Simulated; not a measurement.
The reference is HgTe in the zinc blende structure (space group F-43m, No. 216; a = 6.510 Å).

The other end (x = 1) is CdTe in the zinc blende structure (space group F-43m, No. 216): 34.16 Å³/atom, gap 0.65 eV.

Method: PBEsol, PAW, 420 eV (without spin-orbit coupling).

Before the change:

The band gap is zero.

It is then changed as follows: Cd replaces 50.0 % of the Hg, ordered in a cell of 8 atoms (starting symmetry Pmn2_1) and fully relaxed.

Tabulated Pauling electronegativity and covalent radius: Hg 2.00, 1.32 Å; Cd 1.69, 1.44 Å.

Starting cell:

```xyz
8
Lattice="0.0000 -3.2498 -3.2498 -6.4995 0.0000 0.0000 0.0000 6.4995 -6.4995" Properties=species:S:1:pos:R:3 pbc="T T T"
Te    -1.6249    -1.6249    -1.6249
Te    -4.8746     1.6249    -8.1244
Te    -1.6249     1.6249    -4.8746
Te    -4.8746    -1.6249    -4.8746
Hg     0.0000     0.0000     0.0000
Cd    -3.2498     3.2498    -6.4995
Cd     0.0000     3.2498    -3.2498
Hg    -3.2498     0.0000    -3.2498
```

Q: Predict the new mean first-shell distances.

A: The mean first-shell distances is Hg–Te 2.818 Å (end compound 2.819 Å), Cd–Te 2.811 Å (end compound 2.810 Å).

Q: What happens to the deviation of the volume from the linear?

A: The deviation of the volume from the linear (Vegard-type) interpolation is 0.0 %.

Q: What does the calculation give for the band gap after the change?

A: The band gap stays zero.

Each cell is one ordered arrangement of few atoms, which overstates ordering effects compared with a random alloy. With Hg and Te present, leaving out spin-orbit coupling can change the band edges. No phonon test of stability was made. All final runs are without spin polarisation. Gaps under 0.05 eV, about the width of the smearing, are given as zero. HgTe is a zero-gap semimetal in experiment too, but the real alloy with half the Hg replaced is a semiconductor, so the zero gap of CdHgTe2 is put down to the functional, which places the s-like conduction band too low.
